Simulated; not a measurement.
Input for (AlN)6/(GaN)6 wurtzite (0001) superlattice on GaN +3.0%:

Input:
```yaml
crystal:
  lattice:
    - [3.314686995, 0.0, 0.0]
    - [-1.657343497, 2.870603144, 0.0]
    - [0.0, 0.0, 30.084574489]
  atoms:
    - { symbol: Al, position: [0.333333333, 0.666666667, -0.002087067] }
    - { symbol: N, position: [0.333333333, 0.666666667, 0.06143055] }
    - { symbol: Al, position: [0.666666667, 0.333333333, 0.078724468] }
    - { symbol: N, position: [0.666666667, 0.333333333, 0.142180797] }
    - { symbol: Al, position: [0.333333333, 0.666666667, 0.159463381] }
    - { symbol: N, position: [0.333333333, 0.666666667, 0.222918613] }
    - { symbol: Al, position: [0.666666667, 0.333333333, 0.240205272] }
    - { symbol: N, position: [0.666666667, 0.333333333, 0.303658457] }
    - { symbol: Al, position: [0.333333333, 0.666666667, 0.320945338] }
    - { symbol: N, position: [0.333333333, 0.666666667, 0.384400622] }
    - { symbol: Al, position: [0.666666667, 0.333333333, 0.401698359] }
    - { symbol: N, position: [0.666666667, 0.333333333, 0.465468059] }
    - { symbol: Ga, position: [0.333333333, 0.666666667, 0.485241102] }
    - { symbol: N, position: [0.333333333, 0.666666667, 0.551583787] }
    - { symbol: Ga, position: [0.666666667, 0.333333333, 0.571045495] }
    - { symbol: N, position: [0.666666667, 0.333333333, 0.637418639] }
    - { symbol: Ga, position: [0.333333333, 0.666666667, 0.656887712] }
    - { symbol: N, position: [0.333333333, 0.666666667, 0.72326209] }
    - { symbol: Ga, position: [0.666666667, 0.333333333, 0.742728203] }
    - { symbol: N, position: [0.666666667, 0.333333333, 0.809107176] }
    - { symbol: Ga, position: [0.333333333, 0.666666667, 0.828561719] }
    - { symbol: N, position: [0.333333333, 0.666666667, 0.894949698] }
    - { symbol: Ga, position: [0.666666667, 0.333333333, 0.914475271] }
    - { symbol: N, position: [0.666666667, 0.333333333, 0.98085246] }
basis:
  ecutwfc: 420
  ecutrho_ratio: 4
  xc_grid: 2
kpoints:
  mp_grid: { grid: [9, 9, 1] }
hamiltonian:
  xc: pbe
  dispersion: none
  pseudopotentials: { kind: paw }
scf:
  n_extra_bands: 28
  occupations: { method: fermi_dirac, width: 0.01 }
output:
  eigenstates:
    kpoints:
      - [0, 0, 0]
      - [0, 0, 0.5]
      - [0.333333333333, 0.333333333333, 0]
      - [0.5, 0, 0]
    e_range: [-5, 6]
    localisation: true
  eigenvalues: true
magnetization:
  noncollinear: true
  spin_orbit: true
```

All values below come from PBE with spin-orbit coupling (plane waves to 420 eV, PAW).  Its k-point mesh 9×9×1, Fermi–Dirac width 0.01 eV.

Problem. Write the closing report of this run, without the band table and long remarks, to eight decimals at most.

Solution. 
```
SCF converged after 11 iterations
Magnetization: |M| = 0.0000 μB,  M = (+0.0000, +0.0000, +0.0000) μB
Absolute magnetization: 0.0000 μB (∫|m|)
  site 0: m = (+0.0000, +0.0000, +0.0000) μB, |m| = 0.0000 μB  (R = 0.79 Å)
  site 1: m = (+0.0000, +0.0000, +0.0000) μB, |m| = 0.0000 μB  (R = 0.79 Å)
  site 2: m = (+0.0000, +0.0000, +0.0000) μB, |m| = 0.0000 μB  (R = 0.79 Å)
  site 3: m = (+0.0000, +0.0000, +0.0000) μB, |m| = 0.0000 μB  (R = 0.79 Å)
  site 4: m = (+0.0000, +0.0000, +0.0000) μB, |m| = 0.0000 μB  (R = 0.79 Å)
  site 5: m = (+0.0000, +0.0000, +0.0000) μB, |m| = 0.0000 μB  (R = 0.79 Å)
  site 6: m = (+0.0000, +0.0000, +0.0000) μB, |m| = 0.0000 μB  (R = 0.79 Å)
  site 7: m = (+0.0000, +0.0000, +0.0000) μB, |m| = 0.0000 μB  (R = 0.79 Å)
  site 8: m = (+0.0000, +0.0000, +0.0000) μB, |m| = 0.0000 μB  (R = 0.79 Å)
  site 9: m = (+0.0000, +0.0000, +0.0000) μB, |m| = 0.0000 μB  (R = 0.79 Å)
  site 10: m = (+0.0000, +0.0000, +0.0000) μB, |m| = 0.0000 μB  (R = 0.79 Å)
  site 11: m = (+0.0000, +0.0000, +0.0000) μB, |m| = 0.0000 μB  (R = 0.79 Å)
  site 12: m = (+0.0000, +0.0000, +0.0000) μB, |m| = 0.0000 μB  (R = 0.82 Å)
  site 13: m = (+0.0000, +0.0000, +0.0000) μB, |m| = 0.0000 μB  (R = 0.82 Å)
  site 14: m = (+0.0000, +0.0000, +0.0000) μB, |m| = 0.0000 μB  (R = 0.82 Å)
  site 15: m = (+0.0000, +0.0000, +0.0000) μB, |m| = 0.0000 μB  (R = 0.82 Å)
  site 16: m = (+0.0000, +0.0000, +0.0000) μB, |m| = 0.0000 μB  (R = 0.82 Å)
  site 17: m = (+0.0000, +0.0000, +0.0000) μB, |m| = 0.0000 μB  (R = 0.82 Å)
  site 18: m = (+0.0000, +0.0000, +0.0000) μB, |m| = 0.0000 μB  (R = 0.82 Å)
  site 19: m = (+0.0000, +0.0000, +0.0000) μB, |m| = 0.0000 μB  (R = 0.82 Å)
  site 20: m = (+0.0000, +0.0000, +0.0000) μB, |m| = 0.0000 μB  (R = 0.82 Å)
  site 21: m = (+0.0000, +0.0000, +0.0000) μB, |m| = 0.0000 μB  (R = 0.82 Å)
  site 22: m = (+0.0000, +0.0000, +0.0000) μB, |m| = 0.0000 μB  (R = 0.82 Å)
  site 23: m = (+0.0000, +0.0000, +0.0000) μB, |m| = 0.0000 μB  (R = 0.82 Å)
Free energy (F): -30552.113088 eV
Harris-Foulkes:  -30552.113088 eV  (|F-HF|=1.63e-8)
Internal energy: -30552.113088 eV  (E = F + TS)
E sigma→0 (E₀):  -30552.113088 eV
Fermi energy:    8.556110 eV
--- Per-component energies (eV) ---
  E_band       = -137.148314
  E_kinetic    = 2397.039878
  E_local      = -50906.129089  (includes V_loc(G=0)·N_el)
  E_nonlocal   = 3173.810662
  E_hartree    = 24698.852986
  E_xc         = -1369.906954
  E_vxc        = -1434.416297  (∫ρ·V_xc dr)
  E_paw        = -16292.307659  (= ΣΔE_a)
  E_vpaw       = -2765.162456  (= ΣTr[D̂ρ^β])
  E_aug_tail   = 0.000382  (compensation charges beyond the density's cutoff)
  E_ewald      = 7746.526707
  E_smearing   = 0.000000  (= −TS)
  E_closure    = 0.000000  (closes the sum)
  Σ components = -30552.113088   (vs F -30552.113088, Δ=0.00e0)
```

Cost: around 9 core-minutes (rough).
